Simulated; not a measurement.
The parent structure is C (space group Fmmm, No. 69; a = 2.456 Å, b = 4.251 Å, c = 6.753 Å; layered, stacked along the Cartesian z axis). Axes: x, y, z lie along a, b, c of the conventional cell.

The values are results of r2SCAN+rVV10/PAW, no SOC, not measurements.

Base values:

```
Item                             Value
-----------------------------  -------
Pressure                       0.0 GPa
Shortest interatomic distance  1.417 Å
Band gap                          zero
```

Modification: a pure shear with ε_yz = ε_zy = -0.0395; the atoms relax in the strained cell.

### Question
Estimate the effect on the pressure, shortest interatomic distance, energy relative to the base and band gap.

### Answer
The pressure (mean of the normal stresses, compression positive) goes from zero to -0.3 GPa; the shortest interatomic distance is nearly the same (1.418 Å against 1.417 Å in the base); the energy falls by 0.4 meV/atom; the band gap stays zero.

A case with no gap was solved on a k-mesh chosen for an insulator, which is coarse for it. The fall in energy shows that the base, held by its symmetry, is not a minimum against this shear. No phonon test of stability was made. The base started in Cmme and relaxed to Fmmm at this level. This is not the structure that C has at room temperature and ambient pressure.
